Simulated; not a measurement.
```
CELL_PARAMETERS angstrom
     12.19023     0.00005     0.00077
      0.00005    12.19643    -0.00031
      0.00077    -0.00031    12.19654
ATOMIC_POSITIONS crystal
  Ga 0.49908 0.99868 0.99801
  Ga 0.74442 0.25819 0.99111
  Ga 0.75203 0.99897 0.24914
  Ga 0.99690 0.99874 0.99785
  Ga 0.25090 0.25283 0.99826
  Ga 0.51182 0.49920 0.99745
  Ga 0.75155 0.73801 0.99784
  Ga 0.25229 0.99821 0.25373
  Ga 0.49799 0.25111 0.25086
  Ga 0.74375 0.50533 0.24577
  Ga 0.50573 0.00626 0.50663
  Ga 0.74430 0.24671 0.50686
  Ga 0.74345 0.00608 0.74421
  Ga 0.00006 0.51076 0.99783
  Ga 0.24447 0.74252 0.00408
  Ga 0.99786 0.25319 0.25173
  Ga 0.24350 0.50583 0.24247
  Ga 0.50653 0.74200 0.24420
  Ga 0.00741 0.00550 0.50692
  Ga 0.25165 0.25171 0.51227
  Ga 0.49197 0.49244 0.50633
  Ga 0.75124 0.74931 0.49986
  Ga 0.24390 0.00562 0.74463
  Ga 0.50502 0.25889 0.74582
  Ga 0.75229 0.49893 0.76314
  Ga 0.00653 0.74431 0.24403
  Ga 0.00398 0.50524 0.50656
  Ga 0.24411 0.74391 0.50655
  Ga 0.00661 0.24458 0.74416
  Ga 0.25178 0.49867 0.73939
  Ga 0.49786 0.75118 0.75089
  Ga 0.99798 0.73725 0.75151
  Sb 0.62511 0.12723 0.12260
  Sb 0.87299 0.38035 0.12130
  Sb 0.87484 0.12516 0.37951
  Sb 0.12490 0.12486 0.12546
  Sb 0.37700 0.37926 0.12277
  As 0.62740 0.62241 0.12053
  Sb 0.87505 0.86910 0.12296
  Sb 0.37527 0.12712 0.38078
  Sb 0.62302 0.37541 0.37705
  Sb 0.87706 0.62456 0.37313
  As 0.62302 0.12974 0.62728
  Sb 0.87536 0.37504 0.62886
  Sb 0.87318 0.12739 0.87083
  As 0.12282 0.62458 0.12209
  Sb 0.37507 0.87054 0.12484
  Sb 0.12705 0.37753 0.37865
  Sb 0.37293 0.62279 0.37507
  Sb 0.62486 0.87484 0.37506
  As 0.12758 0.12739 0.62518
  As 0.37484 0.37375 0.62746
  Sb 0.62482 0.62123 0.62876
  Sb 0.87662 0.87505 0.62724
  Sb 0.37647 0.12847 0.87001
  As 0.62557 0.37793 0.87272
  As 0.87516 0.62243 0.87664
  Sb 0.12462 0.87252 0.37741
  As 0.12489 0.62239 0.62762
  Sb 0.37301 0.87686 0.62477
  Sb 0.12484 0.37829 0.87116
  Sb 0.37517 0.62122 0.87466
  Sb 0.62717 0.87301 0.87448
  Sb 0.12334 0.87135 0.87300
```

The mixing enthalpy is taken against the end members in the zinc blende type, relaxed in the same cell and mesh.

The numbers are results of PBE (plane waves to 420 eV, PAW), not measurements. No spin–orbit coupling; with elements this heavy it can move edges by tenths of an eV. Its k-point mesh 2×2×2 shifted by 0.5, 0.5, 0.5, Fermi–Dirac width 0.01 eV.

Give the composition and order of this alloy cell, and its volume, bond lengths, mixing enthalpy and gap.

A 64-atom cell of Ga(As,Sb) started in the zinc blende structure, site fractions As 0.250, Sb 0.750, short-range order -0.06 among the nearest mixed sites of the first mixed sublattice (0 is random, a negative value favours unlike neighbours), space group P1 at the end.
| Item | Result |
|---|---|
| volume per atom | 28.33 Å³ |
| Ga–Sb bonds (within 1.22 times the sum of covalent radii) | 2.676 Å on average, from 2.639 to 2.707 (96) |
| As–Ga bonds (within 1.22 times the sum of covalent radii) | 2.540 Å on average, from 2.513 to 2.581 (32) |
| mixing enthalpy per site of the mixed sublattice | 35 meV |
| departure of the mean lattice parameter from Vegard's line | under 0.15 %, inside the noise of the relaxations |
| PBE gap over the mesh and listed points off it | closed or nearly so |
